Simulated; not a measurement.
The (100) surface of ScAl3 in its 1x1 cell (cut with top plane Al + Sc, bottom plane 2 Al), outermost plane spacing 2.05 Å in the ideal cut

Computed with PBE (plane waves to 420 eV, PAW).

Slab: 12 atoms, Al9Sc3, 10.3 Å thick at the start (thin: gaps and levels are the slab's own); k 9x9x1, smearing 0.1 eV, dipole-corrected; all atoms relaxed; symmetry of the start imposed; no spin, no spin-orbit, no U.

```
Property                                                                                     Value
-----------------------------------------------------------  -------------------------------------
surface energy (mean of two unlike faces)                                                83 meV/Å²
surface energy before relaxation (mean of two unlike faces)                              1.35 J/m²
work function of the top face                                                              3.74 eV
energy released by relaxation                                                             0.028 eV
cost                                                         about 4 core-minutes (a rough figure)
```
